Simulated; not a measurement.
# Cubic perovskite PbTiO₃ (cubic high-temperature phase): smallest direct gap on the k points sampled by level of theory

No measured value is used here.

```json
[
 {"level (code)": "LDA+SOC", "value (eV)": "1.54", "cell (Å³/atom)": "12.14"},
 {"level (code)": "BLYP", "value (eV)": "1.70", "cell (Å³/atom)": "12.14"},
 {"level (code)": "PBE+SOC", "value (eV)": "1.64", "cell (Å³/atom)": "12.48"},
 {"level (code)": "PBEsol+SOC", "value (eV)": "1.55", "cell (Å³/atom)": "12.04"},
 {"level (code)": "RPBE", "value (eV)": "1.66", "cell (Å³/atom)": "12.14"},
 {"level (code)": "r²SCAN+SOC", "value (eV)": "1.90", "cell (Å³/atom)": "12.18"},
 {"level (code)": "HSE06+SOC", "value (eV)": "2.71", "cell (Å³/atom)": "12.14"},
 {"level (code)": "PBE0", "value (eV)": "3.43", "cell (Å³/atom)": "12.07"},
 {"level (code)": "r²SCAN0", "value (eV)": "3.71", "cell (Å³/atom)": "12.14"}
]
```

Computed values are for a static lattice. Levels without +SOC have no spin–orbit coupling; where heavier elements are present it shifts gaps, mostly down, and can invert bands.  PBE+SOC, PBEsol+SOC, r²SCAN+SOC, PBE0: the relaxation could not lower the start's symmetry, so the cell can be a saddle point above a distorted one. Values are at a fixed cell, not relaxed at this level and not confirmed as the measured one; PBE+SOC at the level's own equilibrium cell; PBEsol+SOC at the level's own relaxed cell; r²SCAN+SOC at the level's own relaxed cell; PBE0 at the level's own equilibrium cell. Cutoffs and k meshes differ between the levels. The program's density-functional and Hartree–Fock values are scalar-relativistic unless marked +SOC, with PAW data made under PBE.

The program is a quantum-chemistry and plane-wave code.
